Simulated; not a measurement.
The reference is ZnS in the zinc blende structure (space group F-43m, No. 216; a = 5.4435 Å). Axes: x, y, z lie along the cube axes.

(Cell as relaxed with PBE.)

Levels (PAW, earlier PAW set): PBE (420 eV, spin-orbit coupling left out); r2SCAN (500 eV, no spin-orbit coupling).

Each level relaxes its own structure.

```
base                         PBE       r2SCAN
-------------------  -----------  -----------
volume per atom         20.16 Å³     19.58 Å³
lattice parameter a  10.287 bohr  10.186 bohr
band gap                 2.01 eV      2.70 eV
```

It is then changed as follows: uniaxial stress, 1 GPa compression along z, with the cell and atoms free to relax against it.

```csv
quantity,PBE,r2SCAN
hole mass,"0.18 mₑ along z, 0.70 mₑ across (at Γ)",…
"valley order (the lowest conduction-band minima on the path, energy above the VBM, named in the base's zone)",Γ 1.97 eV; L along [1-11] 3.20 eV; X along [001] 3.31 eV; X along [100] 3.43 eV,…
electron mass,0.17 mₑ (at Γ),…
```

Q: Given the PBE results, estimate those of r2SCAN.

A: 
- hole mass, r2SCAN: 0.22 mₑ along z, 0.66 mₑ across (at Γ)
- valley order (the lowest conduction-band minima on the path, energy above the VBM, named in the base's zone), r2SCAN: Γ 2.66 eV; X along [001] 3.56 eV; X along [100] 3.69 eV; L along [1-11] 3.76 eV
- electron mass, r2SCAN: 0.19 mₑ (at Γ)

They order the valleys differently. Neither level is exact; r2SCAN is the comparison here, not a measurement.

Load acts through the strain it causes; cell and atoms are relaxed under it. Effective masses come from finite differences of ±0.01 Å⁻¹. Beyond what the load breaks, stability against distortions was not tested.
